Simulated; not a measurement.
Starting structure for the (11-21) surface of wurtzite CdS in its 1x1 cell (cut with top plane Cd + S, bottom plane Cd + S), relaxed from an ideal cut (the real face may reconstruct), with unlike faces, outermost plane spacing 0.25 Å in the ideal cut, from a spin-polarised start.

```yaml
crystal:
  lattice:
    - [7.26824, 0.00000, 0.00000]
    - [3.63412, 7.14402, 0.00000]
    - [0.00000, 0.00000, 27.50000]
  atoms:
    - { symbol: S, position: [0.50523, 0.65622, 0.29493] }
    - { symbol: Cd, position: [0.89499, 0.54335, 0.30394] }
    - { symbol: S, position: [0.06699, 0.19934, 0.33140] }
    - { symbol: Cd, position: [0.79010, 0.08647, 0.34041] }
    - { symbol: S, position: [0.96210, 0.74247, 0.36786] }
    - { symbol: Cd, position: [0.35187, 0.62960, 0.37687] }
    - { symbol: S, position: [0.52387, 0.28560, 0.40433] }
    - { symbol: Cd, position: [0.24697, 0.17273, 0.41334] }
    - { symbol: S, position: [0.41897, 0.82873, 0.44080] }
    - { symbol: Cd, position: [0.80874, 0.71586, 0.44981] }
    - { symbol: S, position: [0.98074, 0.37186, 0.47726] }
    - { symbol: Cd, position: [0.70384, 0.25899, 0.48627] }
    - { symbol: S, position: [0.87584, 0.91499, 0.51373] }
    - { symbol: Cd, position: [0.26561, 0.80212, 0.52274] }
    - { symbol: S, position: [0.43761, 0.45811, 0.55019] }
    - { symbol: Cd, position: [0.16071, 0.34524, 0.55920] }
    - { symbol: S, position: [0.33271, 0.00124, 0.58666] }
    - { symbol: Cd, position: [0.72248, 0.88837, 0.59567] }
    - { symbol: S, position: [0.89448, 0.54437, 0.62313] }
    - { symbol: Cd, position: [0.61758, 0.43150, 0.63214] }
    - { symbol: S, position: [0.78958, 0.08750, 0.65959] }
    - { symbol: Cd, position: [0.17935, 0.97463, 0.66860] }
    - { symbol: S, position: [0.35135, 0.63063, 0.69606] }
    - { symbol: Cd, position: [0.07445, 0.51776, 0.70507] }
```

Calculation: PBE (plane waves to 420 eV, PAW).

Set-up: 24 atoms, Cd12S12, 11.3 Å thick at the start; mesh 4x4x1; 0.025 eV smearing; dipole correction on; all atoms relaxed; no symmetry held; spin-polarised from one start with parallel moments (other orders not tried), no spin-orbit, no U.

### Question
Which atoms move most when this structure relaxes, how far, and what energy is gained?

### Answer
the energy falls by 1.94 eV; S ended outermost. The run ends with a moment of 0.0 μB a cell, a value that depends on the mesh. Moves over a fifth of the largest (Å, atoms counted from 1):

```json
[
 {"atom": "Cd24", "Δx": "0.37", "Δy": "0.40", "Δz": "-0.77"},
 {"atom": "Cd2", "Δx": "-0.55", "Δy": "-0.11", "Δz": "0.41"},
 {"atom": "Cd4", "Δx": "0.35", "Δy": "-0.06", "Δz": "0.48"},
 {"atom": "Cd22", "Δx": "-0.20", "Δy": "-0.28", "Δz": "-0.35"},
 {"atom": "S1", "Δx": "0.00", "Δy": "0.34", "Δz": "-0.07"},
 {"atom": "S21", "Δx": "-0.06", "Δy": "-0.19", "Δz": "0.28"},
 {"atom": "Cd20", "Δx": "-0.10", "Δy": "-0.24", "Δz": "0.21"},
 {"atom": "S23", "Δx": "0.15", "Δy": "0.01", "Δz": "0.24"},
 {"atom": "Cd6", "Δx": "0.05", "Δy": "0.00", "Δz": "-0.26"},
 {"atom": "S19", "Δx": "-0.17", "Δy": "-0.03", "Δz": "-0.09"}
]
```

Path of the relaxation:

```
step  E − E_final (eV)
----  ----------------
1                1.942
3                0.460
4                0.182
6                0.016
7                0.009
9                0.002
10               0.001
12               0.000
```
